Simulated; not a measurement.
Start of a relaxation of ZrS2 on SnS2 (SnS2 octahedral (1T); ZrS2 octahedral (1T); with S of the lower layer towards S of the upper; layers strained to one cell):

```xyz
6
Lattice="3.6643 0.0000 0.0000 -1.8321 3.1734 0.0000 0.0000 0.0000 26.9600" Properties=species:S:1:pos:R:3 pbc="T T T"
S      1.8321     1.0578     9.0000
Sn     0.0000     0.0000    10.4800
S      0.0000     2.1156    11.9600
S      1.8321     1.0578    15.0600
Zr     0.0000     0.0000    16.5100
S      0.0000     2.1156    17.9600
```

The numbers are results of PBE (plane waves to 420 eV, PAW), not measurements. Spin–orbit coupling is left out. Its k-point mesh 9×9×1, Fermi–Dirac width 0.01 eV. A dipole correction is on.

Without a dispersion term the force test is met over a range of spacings. Held fixed: the whole cell; free forces relaxed under 0.012 eV/Å.

### Question
What does it relax into, and how much energy is released?

### Answer
The energy falls by 0.025 eV, and the end has space group P3m1, which the start had and the run cannot lower; the largest move of an atom within the cell is 0.437 Å (S1).

```xyz
6
Lattice="3.6643 0.0000 0.0000 -1.8321 3.1734 0.0000 0.0000 0.0000 26.9600" Properties=species:S:1:pos:R:3 pbc="T T T"
S      1.8321     1.0578     8.5626
Sn     0.0000     0.0000    10.0537
S      0.0000     2.1156    11.5450
S      1.8321     1.0578    15.4782
Zr     0.0000     0.0000    16.9363
S      0.0000     2.1156    18.3942
```
